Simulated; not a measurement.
# O2 on the 1x1 (10-10) surface of wurtzite GaN (cut with top plane Ga + N), one in a 2x1 cell, started at the site 'top N'

Host crystal: wurtzite GaN, with a band gap (PBE, scalar-relativistic without spin-orbit coupling).

These are PBE with D3(BJ) dispersion (plane waves to 420 eV, PAW) values and carry that method's errors.

Slab: 34 atoms, 9.3 Å thick at the start under the adsorbate (thin: gaps and levels are the slab's own); k 3x4x1, smearing 0.01 eV, dipole-corrected; 16 atoms held, the rest relaxed; no symmetry held; spin-polarised from one start with parallel moments (other orders not tried), ending with 2.0 μB a cell; orders that need a larger cell were not tried, no spin-orbit, no U. The slab shows no gap over 0.04 eV on its mesh. At the end it is bonded to 2 Ga. In D3-corrected PBE it is, or lies within 0.03 eV of, the lowest of the starts that converged.

The adsorption energy against O2(g) comes out as -0.40 eV and the work function of the top face is 6.38 eV. The change of the step from the bottom to the top vacuum level, against the clean slab is 0.86 eV and the energy released by relaxation comes out as 2.63 eV. The height of the binding atom over the mean of the host atoms within 0.3 Å of the top one is 1.874 Å. The nearest host atoms of the binding atom comes out as Ga at 2.09 Å, N at 2.86 Å, Ga at 2.92 Å. The largest move of a host atom comes out as 0.22 Å, the note is in the relaxation the adsorbate left its starting site by 2.6 Å and the cost is about 4 core-hours (a rough figure).

A negative adsorption energy means that the adsorbate is more stable on the surface than in its reference.
